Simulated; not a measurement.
Functionals compared on OH on monolayer 1H WS2, one in a 3x3 cell, started at the site 'bridge S-S (span 3.2 Å)', in the program (plane waves, PAW). The structure was relaxed with PBE; the other rows are single points on it, each with its references at the same level. Cutoff 420 eV (500 eV for r2SCAN). The points keep PBE's geometry, so the relaxation of a polaron and the settling of charge on one site are left out.

Model: 29-atom slab, 2x2x1 mesh, Fermi-Dirac 0.01 eV, dipole correction, 1 atoms held, the rest relaxed; no symmetry held; spin-polarised, ending with about 1.0 μB a cell; orders that need a larger cell were not tried, no spin-orbit, no U, no dispersion correction. At the end it is bonded to S. In PBE it is, or lies within 0.03 eV of, the lowest of the starts that converged. These notes are the PBE run's. r2SCAN: The program's check for a lower electronic state was not made. Adsorption energies are against H2O(g) − ½ H2(g). A negative adsorption energy means that the adsorbate is more stable on the surface than in its reference.

| functional | adsorption energy (eV) | magnetic moment of the cell (μB) | rough cost of the single point |
|---|---|---|---|
| PBE | 2.59 | 1.00 | – |
| RPBE | 2.67 | 1.00 | about 9 core-minutes (a rough figure) |
| r2SCAN | 2.62 | 1.00 | roughly 15 core-minutes |

The program is a quantum-chemistry and plane-wave code.
